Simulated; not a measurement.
# Hypothetical anti-CdI2 type W2N: response to strain

Start from W2N in the anti-CdI2 type structure (space group P-3m1, No. 164; a hypothetical phase, not in the database extracts checked; relaxed with 0.1 eV smearing).

```xyz
3
Lattice="2.8031 0.0000 0.0000 -1.4016 2.4276 0.0000 0.0000 0.0000 5.2989" Properties=species:S:1:pos:R:3 pbc="T T T"
N      0.0000     0.0000     0.0000
W      0.0000     1.6184     1.4262
W      1.4016     0.8092     3.8727
```

Cartesian axes are those of the cell as printed.

Strains are applied to the cell and any free atomic positions relax; under biaxial strain the out-of-plane vector relaxes too; under stress the whole cell relaxes.

Levels (PAW): PBEsol (420 eV, no spin-orbit coupling); r2SCAN (500 eV, no spin-orbit coupling).

Pressures by level, all at the geometries relaxed with PBEsol:

```tsv
case	PBEsol	r2SCAN
base	0.0 GPa	4.8 GPa
biaxial strain −0.68 %, plane normal [001], relaxed out of plane	2.3 GPa	___
uniaxial strain ε_zz = +1.59 %	-5.2 GPa	___
uniaxial stress, 1 GPa tension along z	-0.3 GPa	___
uniaxial stress, 5 GPa compression along z	1.7 GPa	___
```

**Question.** What belongs in the blanks?

**Answer.** 
- biaxial strain −0.68 %, plane normal [001], relaxed out of plane, r2SCAN: 7.2 GPa
- uniaxial strain ε_zz = +1.59 %, r2SCAN: -0.7 GPa
- uniaxial stress, 1 GPa tension along z, r2SCAN: 4.4 GPa
- uniaxial stress, 5 GPa compression along z, r2SCAN: 6.5 GPa

Single points use the geometry relaxed with PBEsol. Their cutoffs differ, which shifts pressures a little. Stability under load was not tested beyond the relaxation. All final runs are without spin polarisation. An odd electron count without spin: W2N.
